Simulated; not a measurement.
Starting structure for Ag on monolayer 1H MoS2, one in a 3x3 cell, started at the site 'over Mo at depth 1.6 Å'.

Host crystal: monolayer 1H MoS2, with a band gap (PBE, scalar-relativistic without spin-orbit coupling).

```yaml
crystal:
  lattice:
    - [9.55396, 0.00000, 0.00000]
    - [-4.77698, 8.27397, 0.00000]
    - [0.00000, 0.00000, 22.50000]
  atoms:
    - { symbol: Mo, position: [0.11111, 0.22222, 0.50000] }
    - { symbol: Mo, position: [0.11111, 0.55556, 0.50000] }
    - { symbol: Mo, position: [0.11111, 0.88889, 0.50000] }
    - { symbol: Mo, position: [0.44444, 0.22222, 0.50000] }
    - { symbol: Mo, position: [0.44444, 0.55556, 0.50000] }
    - { symbol: Mo, position: [0.44444, 0.88889, 0.50000] }
    - { symbol: Mo, position: [0.77778, 0.22222, 0.50000] }
    - { symbol: Mo, position: [0.77778, 0.55556, 0.50000] }
    - { symbol: Mo, position: [0.77778, 0.88889, 0.50000] }
    - { symbol: S, position: [0.22222, 0.11111, 0.56945] }
    - { symbol: S, position: [0.22222, 0.44444, 0.56945] }
    - { symbol: S, position: [0.22222, 0.77778, 0.56945] }
    - { symbol: S, position: [0.55556, 0.11111, 0.56945] }
    - { symbol: S, position: [0.55556, 0.44444, 0.56945] }
    - { symbol: S, position: [0.55556, 0.77778, 0.56945] }
    - { symbol: S, position: [0.88889, 0.11111, 0.56945] }
    - { symbol: S, position: [0.88889, 0.44444, 0.56945] }
    - { symbol: S, position: [0.88889, 0.77778, 0.56945] }
    - { symbol: S, position: [0.22222, 0.11111, 0.43055] }
    - { symbol: S, position: [0.22222, 0.44444, 0.43055] }
    - { symbol: S, position: [0.22222, 0.77778, 0.43055] }
    - { symbol: S, position: [0.55556, 0.11111, 0.43055] }
    - { symbol: S, position: [0.55556, 0.44444, 0.43055] }
    - { symbol: S, position: [0.55556, 0.77778, 0.43055] }
    - { symbol: S, position: [0.88889, 0.11111, 0.43055] }
    - { symbol: S, position: [0.88889, 0.44444, 0.43055] }
    - { symbol: S, position: [0.88889, 0.77778, 0.43055] }
    - { symbol: Ag, position: [0.11111, 0.22222, 0.64945] }
```

These are PBE (plane waves to 420 eV, PAW) values and carry that method's errors.

Set-up: 28 atoms; mesh 2x2x1; 0.01 eV smearing; dipole correction on; 1 atoms held, the rest relaxed; held to the part of the start's symmetry that mesh and held atoms allow; spin-polarised, no spin-orbit, no U, no dispersion correction. Held atoms (counted from 1): 5.

Problem. Which atoms move most when this structure relaxes, how far, and what energy is gained?

Solution. the energy falls by 0.088 eV. The run ends with a moment of 0.5 μB a cell, a value that depends on the mesh. At the end it is bonded to 3 S. In PBE this state lies 0.06 eV over the lowest of the starts that converged ('hollow S-S-S'). Moves over a fifth of the largest (Å, atoms counted from 1):

```tsv
atom	Δx	Δy	Δz
Ag28	0.00	0.00	0.26
```

Path of the relaxation:

```json
[
 {"step": "1", "E − E_final (eV)": "0.088", "largest force component (eV/Å)": "0.716"},
 {"step": "2", "E − E_final (eV)": "0.028", "largest force component (eV/Å)": "0.303"},
 {"step": "3", "E − E_final (eV)": "0.004", "largest force component (eV/Å)": "0.130"},
 {"step": "4", "E − E_final (eV)": "0.000", "largest force component (eV/Å)": "0.092"},
 {"step": "5", "E − E_final (eV)": "0.000", "largest force component (eV/Å)": "0.003"},
 {"step": "6", "E − E_final (eV)": "0.000", "largest force component (eV/Å)": "0.003"}
]
```
